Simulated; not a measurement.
SiC (F-43m) under uniaxial stress along [001] (compression positive): electron conductivity mass by PBE with spin-orbit coupling, rigid bands (plane waves, PAW). The unloaded cell, whose axes the loads refer to:

CSi is modelled in the cubic space group F-43m (No. 216), the zinc blende structure, Pearson symbol cF8. Lattice parameters: a = b = c = 4.3569 Å, α = β = γ = 90.00°. Si on 4a has 4 C at 1.887 Å (tetrahedral). C on 4d is coordinated by 4 Si at 1.887 Å (tetrahedral). (Neighbours: up to the widest gap in distance over summed covalent radii, below 1.35, at either atom.)
(The calculation used a cell of 2 atoms; values per cell refer to that cell.)

```tsv
uniaxial stress along [001] (compression positive) (GPa)	volume per atom (Å³)	electron conductivity mass (mₑ)
-35	10.93	0.318
-25	10.74	0.313
-15	10.58	0.308
-5	10.42	0.303
0	10.34	0.300
5	10.26	0.303
15	10.10	?
```

Question: Fit a straight line to ln(electron conductivity mass) against the load over the rows given, and predict the row at 15 GPa.

Answer: The means are x̄ = -12.500 GPa and ȳ = -1.1795; Σ(x − x̄)(y − ȳ) = -1.658 and Σ(x − x̄)² = 1188, so the slope is -0.140 % per GPa, and the rows given lie within 0.99 % of the line. At 15 GPa the line gives 0.296 mₑ; the calculation gives 0.311 mₑ, 4.9 % from it, so the trend bends or changes character over this range.

Masses are for dilute carriers at 300 K, harmonic means over directions unless an axis is named. Stresses and pressures are the targets of the relaxation. The structure type is held at every load. Geometry: cell and atoms relaxed with PBEsol.
